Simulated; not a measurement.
## A self-consistent single point of CrO₂ (P4_2/mnm, 6 atoms in the cell) with the unnamed code

Method: PBE+U (plane waves, PAW; the unnamed code).

Input as run:

Unnamed-code input:
```yaml
crystal:
  lattice:
    - [4.409190, 0.000000, 0.000000]
    - [0.000000, 4.409190, 0.000000]
    - [0.000000, 0.000000, 2.913890]
  atoms:
    - { symbol: Cr, position: [0.000000, 0.000000, 0.500000], spin: 3.0 }
    - { symbol: Cr, position: [0.500000, 0.500000, 0.000000], spin: 3.0 }
    - { symbol: O, position: [0.197260, 0.197260, 0.000000] }
    - { symbol: O, position: [0.802740, 0.802740, 0.000000] }
    - { symbol: O, position: [0.302740, 0.697260, 0.500000] }
    - { symbol: O, position: [0.697260, 0.302740, 0.500000] }
basis:
  ecutwfc: 420.0
kpoints:
  mp_grid: { grid: [8, 8, 11] }
hamiltonian:
  xc: pbe
  pseudopotentials: { kind: paw }
  hubbard: { sites: [{ species: Cr, l: d, u_eff: 3.7 }] }
magnetization:
  spin_polarized: true
scf:
  occupations: { method: cold, width: 0.05 }
output:
  forces: true
  eigenvalues: true
  stress: true
```

Output (repeated stretches shortened):

```
WARN dft: RAYON_NUM_THREADS=1 ignored (pool sized by the plan → 1); use --threads N
Cr: projections on atomic orbitals take those of the free atom [Ne] 3s2 3p6 3d5 4s1, of charge +0.00 (hamiltonian.pseudopotentials.projection_atoms) …
O: projections on atomic orbitals take those of the free atom [He] 2s2 2p4, of charge +0.00 (hamiltonian.pseudopotentials.projection_atoms) …
Pseudopotentials: kind: paw
Pseudopotential: Cr, paw, valence charge 14
Pseudopotential: O, paw, valence charge 6
Crystal: 6 atoms, lattice volume = 56.649 Å³
Basis set: ecut = 420 eV, 1105 PW (Γ), exchange–correlation on 60×60×40 points (8 copies of the dense FFT grid, shifted against one another)
Bands: 35, of which v1, the nominal top of the filled ones, is band 26 counted from 1 (25 counted from 0)
Symmetry: 16 space group operations
Space group: P42/mnm (ITA 136), of the structure as read, at distance tolerance 3.8e-5 Å
Magnetic group: BNS 136.495 (UNI 1155), of the structure as read, at distance tolerance 3.8e-5 Å
k-points: 90 of 704
Initial density: superposition of atomic densities (chi_scale 0.1, normalization cell, long waves kept (reshape's long-wave potential 0.00 eV rms))
Starting moments: Σ|m| = 6 μB on 2 of 6 sites
Initial wavefunctions: pseudopotential atomic-orbital guess
Eigensolver: davidson
Functional: x = pbe(κ = 0.804, μ = 0.2195149727645171), c = pbe(β = 0.06672455060314922)
SCF iter   1: F=—  HF=-9019.236012 eV  |F-HF|=—  |Δ(HF+E_count)|=         —  Δρ=6.89e-2 (↑5.02e-2 ↓6.89e-2)  dr2=5.22e0  dr2_m=6.40e-1  M=4.000 μB ∫|m|=5.763 μB  β_m=0.30  ethr=3.10e-3  ⟨swp⟩=5.3  Hψ=20628  notcnv=0  defer=3
all-band conjugate gradients solve this SCF's bands
preconditioner: auto → Kerker (q_TF=auto, 2.690 Å⁻¹)
spin=Collinear: Kerker preconditioning applied to the charge; magnetization (m = ρ↑ − ρ↓) channel mixes plain (no charge-response kernel on spin).
SCF iter   2: F=—  HF=-9019.593065 eV  |F-HF|=—  |Δ(HF+E_count)|=   3.57e-1  Δρ=3.75e-2 (↑3.41e-2 ↓3.75e-2)  dr2=6.44e-1  dr2_m=4.30e-1  M=4.000 μB ∫|m|=6.067 μB  β_m=1.00  ethr=3.10e-3  ⟨swp⟩=2.8  Hψ=12634  notcnv=0  defer=189
SCF iter   3: F=—  HF=-9020.149920 eV  |F-HF|=—  |Δ(HF+E_count)|=   5.57e-1  Δρ=1.62e-2 (↑1.62e-2 ↓1.41e-2)  dr2=2.03e-1  dr2_m=1.31e-2  M=4.000 μB ∫|m|=6.223 μB  β_m=1.00  ethr=1.24e-3  ⟨swp⟩=2.6  Hψ=10805  notcnv=0  defer=189
   [... lines left out ...]
Mixer restart at iter 21: flushing history
iteration 21: the input's own smearing fills from here on; a Gaussian of 0.05 eV has filled iterations ahead of it
SCF iter  22: F=—  HF=-9020.697110 eV  |F-HF|=—  |Δ(HF+E_count)|=   9.70e-7  S|Δr|=    0.00e0  Δρ=7.61e-5 (↑7.61e-5 ↓4.81e-5)  dr2=7.33e-6  dr2_m=1.50e-7  M=4.000 μB ∫|m|=6.007 μB  β_m=0.59  ethr=1.32e-9  ⟨swp⟩=2.0  Hψ=10810  notcnv=0  defer=168
SCF iter  23: F=—  HF=-9020.697109 eV  |F-HF|=—  |Δ(HF+E_count)|=   1.16e-6  S|Δr|=    0.00e0  Δρ=1.69e-5 (↑1.69e-5 ↓5.86e-6)  dr2=5.69e-8  dr2_m=5.56e-8  M=4.000 μB ∫|m|=6.007 μB  β_m=0.80  ethr=1.92e-10  ⟨swp⟩=7.4  Hψ=26030  notcnv=0
SCF iter  24: F=-9020.697109 eV  HF=-9020.697109 eV  |F-HF|=6.38e-9  |Δ(HF+E_count)|=   1.52e-7  S|Δr|=    0.00e0  Δρ=4.32e-6 (↑4.32e-6 ↓2.28e-6)  dr2=4.12e-9  dr2_m=3.78e-9  M=4.000 μB ∫|m|=6.006 μB  ethr=1.09e-10  ⟨swp⟩=3.5  Hψ=17057  notcnv=0
SCF 1 converged in 24 iterations: F = -9020.697109 eV  dr2 = 4.12e-9
the last iteration of the SCF fills more bands at one k-point than at another: 27 at σ=↑ k=3 and 30 at σ=↑ k=89 …
Stability not checked (fill_not_monotonic)
SCF converged after 24 iterations
Magnetization: 4.0000 μB (28.0000 up, 24.0000 down)
Absolute magnetization: 6.0063 μB (∫|ρ↑−ρ↓|, with the PAW one-centre terms)
Spin contamination: 0.4988 ħ² per cell (⟨S²⟩ above its minimum at these occupations)
Per-site moments (μB) at R_I (Å): [(1.9953678960493273, 0.7786953316634031), (1.9953678960493257, 0.778695331663403), (-0.2248920575713568, 0.778695331663403), (-0.22489205757135688, 0.778695331663403), (-0.22489205757135705, 0.7786953316634031), [...]
Free energy (F): -9020.697109 eV
Harris-Foulkes:  -9020.697109 eV  (|F-HF|=6.38e-9)
Internal energy: -9020.696592 eV  (E = F + TS)
E sigma→0 (E₀):  -9020.696937 eV
Entropy (-TS):   -0.000518 eV (-0.086 meV/atom)
Fermi energy:    10.474770 eV
--- Per-component energies (eV) ---
  E_band       = -502.458035
  E_kinetic    = 1379.926697
  E_local      = -4402.638583  (includes V_loc(G=0)·N_el)
  E_nonlocal   = 346.812063
  E_hartree    = 1759.959936
  E_xc         = -572.590307
  E_vxc        = -730.438459  (∫ρ·V_xc dr)
  E_hubbard    = 5.626883  (on-site DFT+U / exact-exchange correction)
  E_vhub       = -4.557450  (the Hubbard potential's part of the band-sum identity)
  E_paw        = -3017.792028  (= ΣΔE_a)
  E_vpaw       = -611.489758  (= ΣTr[D̂ρ^β])
  E_aug_tail   = 0.010990  (compensation charges beyond the density's cutoff)
  E_ewald      = -4520.012242
  E_smearing   = -0.000518  (= −TS)
  E_closure    = 0.000000  (closes the sum)
  Σ components = -9020.697109   (vs F -9020.697109, Δ=0.00e0)
--- Forces (eV/Å), atoms counted from 1 ---
   [... lines left out ...]
--- Stress (GPa, compression-positive) ---
       10.483848       0.000000       0.000000
        0.000000      10.483848       0.000000
        0.000000       0.000000      13.719676
  P = ⅓ Tr σ = 11.5625 GPa (115.625 kbar)
  The stress holds the Pulay correction. Without it, at fixed plane waves, as pw.x and ABINIT print it: P = 10.6419 GPa
--- Band table (eV; the first three rows and the last of 180) ---
  k-point 0 ↑: bands = ["-62.7694", "-62.7651", "-34.1602", "-34.1602", "-34.0698", "-34.0698", "-33.9463", "-33.9310", "-8.7786", "-6.9840", "-6.5448", "-6.5448", "2.7440", "3.7105", "4.1090", "5.5688", "5.5688", "7.1837", "7.1837", "7.5586", [...]
  k-point 1 ↑: bands = ["-62.7680", "-62.7637", "-34.1587", "-34.1587", "-34.0683", "-34.0683", "-33.9593", "-33.9445", "-8.6956", "-6.9577", "-6.5607", "-6.5607", "2.8748", "3.8090", "4.2061", "5.4306", "5.4306", "7.1403", "7.3576", "7.3576", [...]
  k-point 2 ↑: bands = ["-62.7647", "-62.7603", "-34.1545", "-34.1545", "-34.0641", "-34.0641", "-33.9939", "-33.9805", "-8.4608", "-6.8970", "-6.6039", "-6.6039", "3.2439", "4.0862", "4.4930", "5.1769", "5.1769", "6.3963", "7.0098", "7.6439", [...]
  k-point 89 ↓: bands = ["-60.1472", "-60.1472", "-31.7461", "-31.7461", "-31.4976", "-31.4976", "-31.4327", "-31.4327", "-7.2965", "-7.2965", "-7.1779", "-7.1779", "4.6550", "4.6550", "4.9379", "4.9379", "6.3959", "6.3959", "7.1505", "7.1505", [...]
Occupation matrices written to occupation_matrices
```

The run converged in 24 iterations.

The starting cell comes from a database of computed structures (which also holds hypothetical and non-ambient phases and stackings), without a prior relaxation at this level. The magnetic order is the one reached from the typed start; others were not searched systematically. With U or open f shells several self-consistent states can exist. With a pressure of about 12 GPa the cell is away from its equilibrium volume at this level. The unnamed code's pressure includes its estimate of the finite-basis (Pulay) stress. Without the estimate this run gives 10.64 GPa.

These are the values that this program gave, and no reference: magnets with a U can end in a higher state.

Cost on one core of a shared machine: roughly 40 s.
